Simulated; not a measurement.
Take GaP in the zinc blende structure (space group F-43m, No. 216; a = 5.5064 Å) as the base. Axes: x, y, z lie along the cube axes.

Level of theory: PBE/PAW, spin-orbit coupling left out, earlier PAW set.

A first run, uniaxial strain ε_xx = −0.48 %, gives secant values C11 ≈ 130 GPa and C12 ≈ 54 GPa from its stress. A second run applies isotropic strain +1.55 %.

Task: What does linear elasticity predict for the bulk modulus −ΔP/(ΔV/V₀) in the second run, and what does the run give?

Result: Linear elasticity: (C11 + 2 C12)/3 = 79 GPa. The run gives 68 GPa; any difference comes from nonlinear terms at these strains and numerical noise.

Whether these cells are dynamically stable was not tested.
